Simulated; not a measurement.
Start from PbTe in the rock salt structure (space group Fm-3m, No. 225; a = 6.569 Å). Axes: x, y, z lie along the cube axes.

Method: Kohn–Sham DFT with the PBE functional, run with PAW and 420 eV plane waves, scalar-relativistic without spin-orbit coupling.

Strains are applied to the cell and any free atomic positions relax.

One change was made to it. Results:

```csv
quantity,base,after
energy relative to the base (free energy F),0 meV/atom,+1.3 meV/atom
smallest direct gap,0.83 eV,0.81 eV
band gap,0.83 eV,0.69 eV
```

Problem. What was done to the base?
A) tensor shear ε_xy = +0.57 %
B) tensor shear ε_xy = +0.86 %
C) tensor shear ε_xy = +1.43 %
D) tensor shear ε_xy = +0.29 %
E) tensor shear ε_xy = +2.00 %

Solution. C, tensor shear ε_xy = +1.43 %. For comparison, the band gap in the other runs: tensor shear ε_xy = +0.57 % gives 0.78 eV; tensor shear ε_xy = +2.00 % gives 0.64 eV; tensor shear ε_xy = +0.29 % gives 0.80 eV; tensor shear ε_xy = +0.86 % gives 0.75 eV.

Spin-orbit coupling, missing from the scalar runs, can matter with Pb and Te. Semilocal Kohn–Sham gaps tend to fall short of experiment. No phonon test of stability was made.
